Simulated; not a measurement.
**Rb with two functionals, tensor shear ε_xy = +1.05 %**

Consider Rb in the bcc (W type) structure (space group Im-3m, No. 229; a = 5.671 Å; relaxed with 0.1 eV smearing). Axes: x, y, z lie along the cube axes.

(Cell as relaxed with PBE.)

Levels (PAW): PBE (420 eV, scalar-relativistic without spin-orbit coupling); PBEsol (420 eV, no spin-orbit coupling).

Each level relaxes its own structure.

```
base                      PBE    PBEsol
-------------------  --------  --------
volume per atom      91.19 Å³  86.64 Å³
lattice parameter a  567.1 pm  557.5 pm
band gap                 zero      zero
```

Now apply this change: tensor shear ε_xy = +1.05 % (engineering shear γ = 0.0210), atoms relaxed at fixed cell.

| quantity | PBE | PBEsol |
|---|---|---|
| energy relative to the base (free energy F) | +0.2 meV/atom | +0.3 meV/atom |
| stress (xx, yy, zz, yz, xz, xy; compression positive) | (0.004, 0.004, 0.005, 0.000, 0.000, −0.042) GPa | (−0.005, −0.005, −0.004, 0.000, 0.000, −0.044) GPa |

The diagonal stresses are mostly left over from the relaxation, not caused by the shear: the unstrained cells already carry 0.003 GPa (PBE) and −0.005 GPa (PBEsol). The two nearly agree on the shear stress (xy), and the energies are too small to tell them apart at this rounding. Neither level is exact; PBEsol is the comparison here, not a measurement.

The cells carry an imposed strain or load. No phonon test of stability was made. The final runs are not spin-polarised.
